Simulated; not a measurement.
Adsorption energy and surface dipole of Cl on the 1x1 (101) (indexed on the two-atom tetragonal cell) surface of TiAl (cut with top plane Al + Ti), one in a 2x1 cell, started at the site 'hollow Al-Ti-Ti over Al at depth 4.7 Å', worked from the runs' numbers; total energies count from the potentials' own zero.

All values below come from PBE (plane waves to 420 eV, PAW).

Set-up: 17 atoms, 7.1 Å thick at the start under the adsorbate (thin: gaps and levels are the slab's own); mesh 5x6x1; 0.1 eV smearing; dipole correction on; 8 atoms held, the rest relaxed; symmetry of the start imposed; no spin, no spin-orbit, no U, no dispersion correction. At the end it is bonded to Al + 2 Ti. In PBE it is, or lies within 0.03 eV of, the lowest of the starts that converged.

```tsv
quantity	value
slab with the adsorbate	-25380.331 eV
clean slab, same cell and mesh	-24297.872 eV
reference, ½ Cl2(g)	-1079.444 eV
area of the cell	27.99 Å²
change of the step from the bottom to the top vacuum level	0.113 eV
```

Q: What is the adsorption energy against this reference?

A: E(slab + adsorbate) − E(slab) − E(reference) = -3.01 eV, so in this state the adsorbate is more stable than in the reference, at a coverage of 3.57 a nm².

Q: What dipole does adsorption add to the slab along the outward normal (Helmholtz relation, ε₀ = 0.005526 e/(V·Å))?

A: p = −ε₀·A·ΔV = -0.017 e·Å = -0.08 D; its negative end points to the vacuum, which raises the vacuum level.
